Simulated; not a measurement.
# W on the (0001) surface of wurtzite GaN (2x2 Ga adatom at T4; a constructed slab, bottom: 3 H on 4 bottom sites), one in a cell of 36 Å², started at the site 'over Ga at depth 1.7 Å #2'

Host crystal: wurtzite GaN, with a band gap (PBE, scalar-relativistic without spin-orbit coupling).

These are PBE (plane waves to 420 eV, PAW) values and carry that method's errors.

Slab: 45 atoms, 13.9 Å thick at the start with caps and adatoms under the adsorbate (thin: gaps and levels are the slab's own); k 4x4x1, smearing 0.01 eV, dipole-corrected; 23 atoms held, the rest relaxed; no symmetry held; spin-polarised, ending with about 2.0 μB a cell; orders that need a larger cell were not tried, no spin-orbit, no U, no dispersion correction. At the end it is bonded to 4 Ga. In PBE it is, or lies within 0.03 eV of, the lowest of the starts that converged.

| Item | Result |
|---|---|
| energy of the end state, in which the adsorbate broke or entered a bond of the host, against an atom of bcc W | 4.36 eV |
| gap of the slab on its k-mesh | 0.31 eV |
| highest filled level below the top vacuum level | 3.97 eV |
| change of the step from the bottom to the top vacuum level, against the clean slab | -0.91 eV |
| energy released by relaxation | 2.97 eV |
| height of the binding atom over the mean of the host atoms within 0.3 Å of the top one | 0.064 Å |
| magnetic moment of the cell | 2.00 μB |
| largest move of a host atom | 3.08 Å |
| caution | the clean host was not checked against rearrangement in a larger or rattled cell |
| caution | the host itself rearranges in this cell, so the energy holds part of a reconstruction |
| note | in the relaxation the adsorbate left its starting site by 2.5 Å |

A negative adsorption energy means that the adsorbate is more stable on the surface than in its reference.
